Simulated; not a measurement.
Step by step: formation energy of Ca(BN)3 (Pm-3n) from the elements

This concerns the formation energy of Ca(BN)3 (Pm-3n) from the elements. Reaction: 3 B (R-3m) + Ca (fcc) + 3/2 N2 (gas) → Ca(BN)3 (Pm-3n). Negative: the products are lower in energy. The value is per atom of the solid.

Ca(BN)3 (Pm-3n), 14 atoms in the cell; this is a structure built by hand that this text hasn't matched to a measured one; metallic (partly filled levels) with PBE. Conventional cell: a = b = c = 4.7425 Å, α = β = γ = 90.00°.

Setting: static, neutral cells (PAW) whose structures rest at the PBE level. The program runs with its PAW set soft_1. Other levels take these structures. The lattices are those relaxed with PBE, so at other levels the solids can be strained, which adds to the spread. A dispersion term (D3(BJ), or D4 for r2SCAN) was computed beside these levels and is taken off wherever the name lacks it. Space groups of crystals are read within 0.01 Å.

Total energies of the cells in eV, at zero smearing width. They compare only within one column; the weights balance every element.

```csv
cell,atoms,weight,r2SCAN,PBE+D3(BJ)
Ca(BN)3 (Pm-3n),14,+2,-6891.08663,-6875.69816
B (R-3m),12,−1,-1878.64557,-1873.45520
Ca (fcc),1,−4,-1821.67252,-1817.09269
N2 (gas),2,−6,-769.62317,-768.04477
```

r2SCAN: 2 × (-6891.08663) − (-1878.64557) − 4 × (-1821.67252) − 6 × (-769.62317) = 0.901 eV; dividing by 28 atoms gives 0.03 eV/atom.

PBE+D3(BJ): 2 × (-6875.69816) − (-1873.45520) − 4 × (-1817.09269) − 6 × (-768.04477) = -1.302 eV; dividing by 28 atoms gives -0.05 eV/atom.

What follows from the r2SCAN value: A formula unit of Ca(BN)3 has 7 atoms, so it forms with 0.0322 × 7 = 0.225 eV, or 21.7 kJ/mol at 96.485 kJ/mol per eV.
